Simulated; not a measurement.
**Response to strain in ZrB2**

The reference is ZrB2 (space group P6/mmm, No. 191; relaxed with 0.1 eV smearing).

```
CELL_PARAMETERS angstrom
      3.17143     0.00000     0.00000
     -1.58572     2.74654     0.00000
      0.00000     0.00000     3.54182
ATOMIC_POSITIONS crystal
  Zr 0.00000 0.00000 0.00000
  B  0.33333 0.66667 0.50000
  B  0.66667 0.33333 0.50000
```

Cartesian axes are those of the cell as printed.

Strains are applied to the cell and any free atomic positions relax; under biaxial strain the out-of-plane vector relaxes too.

Method: Kohn–Sham DFT with the PBE functional, run with PAW and 420 eV plane waves, spin-orbit coupling left out.

Notes on the quantities. pressure: mean of the normal stresses, compression positive.

| change | pressure | shortest interatomic distance | space group |
|---|---|---|---|
| base | 0.0 GPa | 1.831 Å | P6/mmm (No. 191) |
| biaxial strain −4.52 %, plane normal [001], relaxed out of plane | 19.3 GPa | 1.748 Å | P6/mmm (No. 191) |
| biaxial strain −3.79 %, plane normal [001], relaxed out of plane | 15.8 GPa | 1.762 Å | P6/mmm (No. 191) |
| biaxial strain −2.10 %, plane normal [001], relaxed out of plane | 8.3 GPa | 1.793 Å | P6/mmm (No. 191) |
| biaxial strain −1.77 %, plane normal [001], relaxed out of plane | 6.9 GPa | 1.799 Å | P6/mmm (No. 191) |
| biaxial strain −1.61 %, plane normal [001], relaxed out of plane | 6.3 GPa | 1.802 Å | P6/mmm (No. 191) |
| isotropic strain −5.82 % | 60.9 GPa | 1.724 Å | P6/mmm (No. 191) |
| isotropic strain −0.93 % | 7.1 GPa | 1.814 Å | P6/mmm (No. 191) |
| uniaxial strain ε_xx = −1.77 % | 4.6 GPa | 1.805 Å | Cmmm (No. 65) |
| uniaxial strain ε_xx = +3.94 % | -8.5 GPa | 1.821 Å | Cmmm (No. 65) |

Stability against distortions was not tested. All final runs are without spin polarisation.
